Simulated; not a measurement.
Take AlNi3 in the Cu3Au type structure (space group Pm-3m, No. 221; a = 3.5261 Å; ferromagnetic) as the base.

All numbers come from r2SCAN (plane waves to 500 eV, PAW, scalar-relativistic without spin-orbit coupling).

For the base:

- Volume per atom = 10.96 Å³

Perturbation: the non-magnetic state is imposed and the cell is relaxed again.

Task: How does this affect the energy relative to the base?

Result: The energy goes up by 0.02 eV/atom.

Task: How does this affect the volume per atom?

Result: The volume per atom drops by 0.03 Å³ (10.96 Å³ → 10.93 Å³).

Other magnetic orders, which the real material may have, were not ruled out. No phonon test of stability was made. Spin-polarised in the final run: base; the other runs are not.

The program is an electronic-structure code.
